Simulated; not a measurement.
## Nb5Si3: response to strain

Start from Nb₅Si₃ (space group P6_3/mcm, No. 193).

```xyz
16
Lattice="7.5075 0.0000 0.0000 -3.7538 6.5017 0.0000 0.0000 0.0000 5.2235" Properties=species:S:1:pos:R:3 pbc="T T T"
Nb     5.6356     0.0000     3.9176
Nb     1.8720     0.0000     1.3059
Nb     2.8178     4.8805     1.3059
Nb     0.9360     1.6212     3.9176
Nb    -2.8178     4.8805     3.9176
Nb    -0.9360     1.6212     1.3059
Nb     3.7538     2.1672     2.6118
Nb     0.0000     4.3345     2.6118
Nb     0.0000     4.3345     0.0000
Nb     3.7538     2.1672     0.0000
Si     4.5526     0.0000     1.3059
Si     2.9549     0.0000     3.9176
Si     2.2763     3.9427     3.9176
Si     1.4775     2.5590     1.3059
Si    -2.2763     3.9427     1.3059
Si    -1.4775     2.5590     3.9176
```

Cartesian axes are those of the cell as printed.

Strains are applied to the cell and any free atomic positions relax; under biaxial strain the out-of-plane vector relaxes too.

Calculations: DFT with PBEsol, PAW potentials and a 420 eV plane-wave cutoff, scalar-relativistic without spin-orbit coupling.

Notes on the quantities. pressure: mean of the normal stresses, compression positive.

| case | pressure | space group | volume per atom |
|---|---|---|---|
| base | 0.0 GPa | P6_3/mcm (No. 193) | 15.94 Å³ |
| biaxial strain −1.06 %, plane normal [001], relaxed out of plane | 3.3 GPa | P6_3/mcm (No. 193) | 15.69 Å³ |
| biaxial strain +2.54 %, plane normal [001], relaxed out of plane | -6.8 GPa | P6_3/mcm (No. 193) | 16.55 Å³ |
| tensor shear ε_xz = +1.81 % | 0.0 GPa | C2/m (No. 12) | 15.93 Å³ |
| tensor shear ε_xz = −2.79 % | 0.2 GPa | C2/m (No. 12) | 15.92 Å³ |

Without a gap, meshes like the base's 6×6×7 leave anisotropic stresses uncertain by several tenths of a GPa, and small strain energies with them. No phonon test of stability was made. All final runs are without spin polarisation. Under tensor shear ε_xz = +1.81 % the cell ends below the base's energy or with stress of the wrong sign: the atoms slid into a distortion or the cell is elastically unstable, so the base is not a stable minimum at this level.
